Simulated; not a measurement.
Consider a 32-atom cell of (Al,Ga)N started in the wurtzite structure, site fractions Al 0.875, Ga 0.125, short-range order -0.05 in the first shell of the mixed sites (0 is random, a negative value favours unlike neighbours), space group Cm at the end. Its start:

```
CELL_PARAMETERS angstrom
      6.28021     0.00000     0.00000
     -3.14011     5.43884    -0.00002
      0.00000    -0.00003    10.09027
ATOMIC_POSITIONS crystal
  Al 0.16727 0.33335 0.99813
  Al 0.16805 0.33390 0.50027
  Al 0.16698 0.83396 0.99885
  Al 0.16675 0.83351 0.49957
  Al 0.66608 0.33335 0.99813
  Al 0.66585 0.33390 0.50027
  Ga 0.66647 0.83294 0.99803
  Al 0.66603 0.83206 0.49978
  Al 0.33296 0.16592 0.24936
  Al 0.33325 0.16651 0.74896
  Al 0.33200 0.66624 0.25007
  Al 0.33292 0.66659 0.74821
  Ga 0.83403 0.16806 0.25035
  Al 0.83345 0.16691 0.74755
  Al 0.83424 0.66624 0.25007
  Al 0.83367 0.66659 0.74821
  N  0.17379 0.33674 0.18730
  N  0.16764 0.33336 0.68879
  N  0.16659 0.83318 0.18892
  N  0.16698 0.83395 0.68811
  N  0.66295 0.33674 0.18730
  N  0.66573 0.33336 0.68879
  N  0.66332 0.82664 0.19262
  N  0.66631 0.83262 0.68892
  N  0.33334 0.16667 0.43899
  N  0.33302 0.16603 0.93818
  N  0.33270 0.66635 0.43974
  N  0.32597 0.66348 0.93652
  N  0.83362 0.16723 0.44535
  N  0.83689 0.17378 0.93638
  N  0.83365 0.66635 0.43974
  N  0.83751 0.66348 0.93652
```

The mixing enthalpy is taken against the end members in the wurtzite type, relaxed in the same cell and mesh.

Values marked by level come from PBE (plane waves to 420 eV, PAW); HSE06 (plane waves to 420 eV, PAW). Geometries and values that name no level are of the first. No spin–orbit coupling; PBE gaps are too small against experiment. Its k-point mesh 4×4×2, Fermi–Dirac width 0.01 eV. HSE06 ran on meshes of its own (3×3×2); its edges and gaps are taken over the mesh and over extra points off it, mostly where PBE has its edges.

```csv
end member,weight,volume per atom (Å³),PBE gap (eV)
AlN,0.875,10.65,4.03
GaN,0.125,11.76,1.71
```

Task: Predict the alloy's volume, bond lengths, mixing enthalpy and gap.

Result: volume per atom: 10.78 Å³
Al–N bonds: 1.907 Å on average, from 1.890 to 1.925 (56)
Ga–N bonds: 1.960 Å on average, from 1.950 to 1.971 (8)
mixing enthalpy per site of the mixed sublattice: 6 meV
departure of the mean lattice parameter from Vegard's line: under 0.15 %, inside the noise of the relaxations
PBE gap over the mesh and listed points off it: 3.68 eV
HSE06 gap (3×3×2 mesh): 5.01 eV
